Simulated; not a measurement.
## NiSi: Ni on a Si site (antisite), symmetric start

The reference is an 8-atom supercell of NiSi (space group Pnma, No. 62; a = 5.105 Å, b = 3.360 Å, c = 5.504 Å; non-magnetic) at its relaxed geometry.

One thing is altered: one Si atom is replaced by Ni, atoms relaxed at fixed cell.

The values are results of PBEsol (plane waves to 420 eV, PAW, no spin-orbit coupling), earlier PAW set, not measurements. Γ-centred 7×10×6 mesh, Fermi–Dirac width 0.05 eV.

- Pressure = -3.2 GPa (base 0.0 GPa)
- Energy gained by relaxation = 0.36 eV
- Mean distance from the defect site to its nearest host atoms = 2.45 Å (base 2.26 Å, which is the single shortest Ni–Si contact; the next ones are at 2.30 Å)

Cost of the whole job for the changed cell (relaxation, final SCF and bands): roughly 14 core-minutes.

The magnetic state is the one reached from the starting moments; the real material's order can differ, and small cells can't hold many antiferromagnetic ones. In so small a cell the defect repeats every few ångströms: this is an ordered compound, not a dilute defect. The defect started on the symmetric site and kept its symmetry, so it may sit on a saddle. Seeded moments were not kept for Ni on a Si site (antisite) and the base. Spin-polarised in the final run: Ni on a Si site (antisite); the other runs are not. The defect cell is spin-polarised and ends with 0.0 μB.

The program is a code for electronic structure.
